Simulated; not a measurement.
**MoTe₂ (model structure, started from the CdI2 type, P-3m1, No. 164, 3 atoms in the cell): volume per atom by level of theory**

No measured value is used here.

| level (code) | value (Å³/atom) |
|---|---|
| PBE | 28.01 |
| PBEsol | ___ |
| PBE-D3(BJ) | 24.32 |

Q: Fill in the missing entries.

A: 
- PBEsol, value (Å³/atom): 25.05

PBE-D3(BJ): a distance lies near a switch of the dispersion term, which can move the cell. The program's density-functional and Hartree–Fock values are scalar-relativistic unless marked +SOC, with PAW data made under PBE.

A model structure was made by putting elements into a prototype or built by hand; it is no filed structure, need not be a known phase, and can be a saddle point held by its symmetry.
